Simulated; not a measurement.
Results of HSE06 (plane waves, PAW) for NbN (P-6m2, No. 187).

Input file:

Input:
```yaml
crystal:
  lattice:
    - [2.9346769835, 0.0, 0.0]
    - [-1.4673384918, 2.5415048196, 0.0]
    - [0.0, 0.0, 2.8570603716]
  atoms:
    - { symbol: Nb, position: [0.6666666667, 0.3333333333, 0.5] }
    - { symbol: N, position: [0.3333333333, 0.6666666667, 0.0] }
basis:
  ecutwfc: 460
  ecutrho_ratio: 4
  xc_grid: 2
kpoints:
  mp_grid: { grid: [9, 9, 8] }
hamiltonian:
  xc: hse06
  dispersion: none
  pseudopotentials: { paw: { folder: ./paw }, kind: paw }
scf:
  occupations: { method: fermi_dirac, width: 0.01 }
  convergence: { dr2_threshold: 0.0000000002 }
output:
  forces: true
  stress: true
  eigenvalues: true
```

### Question
How many irreducible k-points, plane waves at Γ does the program set up, and what pressure does the run end with?

### Answer
60 irreducible k-points, 465 plane waves at Γ; P = 0.16 GPa, so the cell is compressed on average and its volume would grow at this level.

From the output:

```
WARN output.stress: scf.exx.energy_threshold = 1e-6 eV is looser than the 2e-8 eV advised for a stress under a hybrid functional (1e-8 eV for each atom of the …
Crystal: 2 atoms, lattice volume = 21.309 Å³
Basis set: ecut = 460 eV, 465 PW (Γ), exchange–correlation on 48×48×40 points (8 copies of the dense FFT grid, shifted against one another)
Bands: 13, of which v1, the nominal top of the filled ones, is band 9 counted from 1 (8 counted from 0)
Symmetry: 12 space group operations
Space group: P-6m2 (ITA 187), of the structure as read, at distance tolerance 2.8e-5 Å
k-points: 60 of 648 (time reversal used)
Initial density: superposition of atomic densities (chi_scale 0.1, normalization cell, long waves kept (reshape's long-wave potential 0.00 eV rms))
SCF iter   1: F=—  HF=-4939.115077 eV  |F-HF|=—  |Δ(HF+E_count)|=         —  Δρ=9.84e-2  dr2=2.50e0
SCF iter   2: F=—  HF=-4938.635938 eV  |F-HF|=—  |Δ(HF+E_count)|=   4.79e-1  Δρ=4.17e-2  dr2=3.78e-1
  ...
SCF 1 converged in 8 iterations: F = -4938.583628 eV  dr2 = 6.30e-11
Crystal: 2 atoms, lattice volume = 21.309 Å³
Initial density: handed on by an earlier stage of this run
Crystal: 2 atoms, lattice volume = 21.309 Å³
SCF iter   4: F=—  HF=-4940.699899 eV  |F-HF|=—  |Δ(HF+E_count)|=  6.26e-10  Δρ=1.43e-6  dr2=2.43e-10
SCF iter   5: F=-4940.699899 eV  HF=-4940.699899 eV  |F-HF|=4.37e-11  |Δ(HF+E_count)|=  1.91e-11  Δρ=5.66e-7  dr2=5.26e-11
SCF 3 converged in 5 iterations: F = -4940.699899 eV  dr2 = 5.26e-11
Free energy (F): -4940.699899 eV
Internal energy: -4940.699830 eV  (E = F + TS)
E sigma→0 (E₀):  -4940.699864 eV
Fermi energy:    19.476903 eV
--- Forces (eV/Å), atoms counted from 1 ---
  atom   1  Nb     0.00000000    -0.00000000     0.00000000
  atom   2  N     -0.00000000    -0.00000000     0.00000000
--- Stress (GPa, compression-positive) ---
       -0.103260       0.000000      -0.000000
        0.000000      -0.103260       0.000000
       -0.000000       0.000000       0.689726
  P = ⅓ Tr σ = 0.1611 GPa (1.611 kbar)
```

The PAW data were made under PBE.

Note: the run has no spin polarisation, so it can have missed a magnetic state.

Computing time: roughly 60 core-seconds.

The program is an electronic-structure code.
